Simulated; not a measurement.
## Point defect Se on the C site (Se_C) in 6H silicon carbide

Calculation: PBE, PAW (plane waves to 420 eV). Cell: 144 sites, 3×2×1 repeats of a cell of 24 atoms; final energies on a 2×2×1 shifted mesh. Site at the start: the C(h) site. Energies of charged states are corrected for periodic images (point charge plus alignment at distant sites). Dielectric constants: PBE linear response of the host. Host gap at this level: 2.01 eV. These values are not converged in cell size to better than tenths of an eV. PBE underestimates the host's gap, which shifts levels and can delocalise carriers. Spin–orbit coupling is left out. Each state is the lowest found from its start.

Charges with a result: +2, +1, 0, −1. Others weren't obtained, and one of them could lie lower, also by skipping a charge.

| charge | moment (μB) | largest move off a lattice site (Å) | image correction with alignment (eV) |
|---|---|---|---|
| +2 | not spin-polarised | 0.38 | 0.87 |
| +1* | 1.0 | 0.42 | – |
| 0* | not spin-polarised | 0.46 | – |
| −1* | 1.0 | 0.44 | – |

* At this level the carrier isn't localised at the defect: at charge +1 electrons occupy the conduction band; at charge 0 electrons occupy the conduction band; at charge −1 electrons occupy the conduction band. Such a state is shallow or no state of the defect, and this cell gives it no level.

No other site or start that was run ended lower by more than 0.1 eV.

Flagged in the runs: a doubtful potential alignment, a host whose relaxation on this sampling wasn't shown to rest.
